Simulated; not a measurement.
A calculation on Ta2Se (P4/nmm, No. 129) returned lattice constant a 3.333 Å, lattice parameter c 9.703 Å, cohesive energy 8.05 eV/atom.

**Question.** Which level of theory produced these numbers?
A) LDA
B) r²SCAN+rVV10
C) r²SCAN
D) PBE-D3(BJ)

**Answer.** A, LDA

The others give: r²SCAN+rVV10 3.366 Å, 9.999 Å, 6.99 eV/atom; PBE-D3(BJ) 3.362 Å, 9.646 Å, 7.32 eV/atom; r²SCAN 3.375 Å, 10.277 Å, 6.67 eV/atom.

Unless a cell is named, each level is at its own relaxed cell (LDA 17.97, PBE-D3(BJ) 18.17, r²SCAN 19.51, r²SCAN+rVV10 18.89 Å³/atom).

Caveats: LDA has no dispersion term either, though it tends to give short spacings of layers, chains or molecules (LDA); the cell comes from a level without a dispersion term, which matters for the spacing of layers, chains or molecules (r²SCAN). The program's density-functional and Hartree–Fock values are scalar-relativistic unless marked +SOC, with PAW data made under PBE.
